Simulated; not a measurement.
Input:

```xyz
2
Lattice="0.0000 2.0552 2.1083 2.0552 0.0000 2.1083 2.0552 2.0552 0.0000" Properties=species:S:1:pos:R:3 pbc="T T T"
N      0.0000     0.0000     0.0000
V      2.0552     2.0552     2.1083
```

Spin-polarised, with starting moments of sign N0 V+.

Calculations: r2SCAN, no spin-orbit coupling, earlier PAW set. k-mesh 24×24×24 (Γ-centred); smearing 0.1 eV (Fermi–Dirac).

**Question.** Predict the largest site moment.

**Answer.** 0.88 μB.

**Question.** Predict the band gap.

**Answer.** Zero.

Other magnetic orders, which the real material may have, were not ruled out. Load acts through the strain it causes; cell and atoms are relaxed under it. Stability under load was not tested beyond the relaxation. The cell was made from VN in the rock salt structure (space group Fm-3m, No. 225; ferromagnetic) by this change: uniaxial stress, 8 GPa tension along z.
